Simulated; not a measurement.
zinc blende HgS, (111) cell, strained to GaSb (HgS held in this type, which need not be the stable form; held in plane at the lattice of GaSb): strain +3.73 and +3.73 % in plane, -2.77 % along the normal after relaxing.

```yaml
crystal:
  lattice:
    - [4.39486, 0.00000, 0.00000]
    - [-2.19743, 3.80606, 0.00000]
    - [0.00000, 0.00000, 10.09081]
  atoms:
    - { symbol: Hg, position: [0.00000, 0.00000, 0.99582] }
    - { symbol: S, position: [0.00000, 0.00000, 0.25418] }
    - { symbol: Hg, position: [0.33333, 0.66667, 0.32916] }
    - { symbol: S, position: [0.33333, 0.66667, 0.58751] }
    - { symbol: Hg, position: [0.66667, 0.33333, 0.66249] }
    - { symbol: S, position: [0.66667, 0.33333, 0.92084] }
```

Levels used, each named beside its values: PBE (plane waves to 420 eV, PAW); PBE with spin-orbit coupling (plane waves to 420 eV, PAW); HSE06 (plane waves to 420 eV, PAW). Geometries and values that name no level are of the first. Values not marked SOC have no spin–orbit coupling. Its k-point mesh 9×9×3, Fermi–Dirac width 0.01 eV. HSE06 ran on meshes of its own (6×6×2); its edges and gaps are taken over the mesh and over extra points off it, mostly where PBE has its edges.

All levels ran on one geometry.

```json
[
 {"level": "PBE", "mesh": "9×9×3", "gap (eV)": "under 0.05", "valence edge over the mean potential (eV)": "–", "conduction edge (eV)": "–"},
 {"level": "HSE06", "mesh": "6×6×2", "gap (eV)": "0.26", "valence edge over the mean potential (eV)": "1.03", "conduction edge (eV)": "1.29"},
 {"level": "PBE+SOC", "mesh": "9×9×3", "gap (eV)": "under 0.05", "valence edge over the mean potential (eV)": "–", "conduction edge (eV)": "–"}
]
```
